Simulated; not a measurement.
Take TiS$_{2}$ in the CdI2 type structure (space group P-3m1, No. 164; a = 3.410 Å, c = 5.741 Å; layered, stacked along the Cartesian z axis) as the base. Axes: x lies along a and z along c of the hexagonal cell.

Calculations: r2SCAN+rVV10 (PAW; 500 eV plane waves; no SOC).

For the base:

* **Gap character**: indirect, Γ → L
* **Shortest interatomic distance**: 2.419 Å
* **Pressure**: 0.00 GPa
* **Band gap**: 0.13 eV

One thing is altered: biaxial strain +1.53 %, plane normal [001], relaxed out of plane (Cartesian); in-plane vectors clamped, the third vector and the atoms free.

Task: How does this affect the gap character?

Result: The gap character goes from indirect, Γ → L to indirect, K–Γ (88 % along) → L.

Task: Predict the new shortest interatomic distance.

Result: The shortest interatomic distance grows by 0.013 Å, from 2.419 Å to 2.432 Å.

Task: Estimate the effect on the pressure.

Result: The pressure (mean of the normal stresses, compression positive) goes from zero to -1.76 GPa.

Task: Estimate the effect on the band gap.

Result: The band gap goes up by 0.12 eV (0.13 eV → 0.25 eV).

Task: Estimate the effect on the out-of-plane strain.

Result: The out-of-plane strain is -0.75 %.

Whether these cells are dynamically stable was not tested. All final runs are without spin polarisation. A zero or small gap of TiS2 can be the functional's error rather than a property of the material.
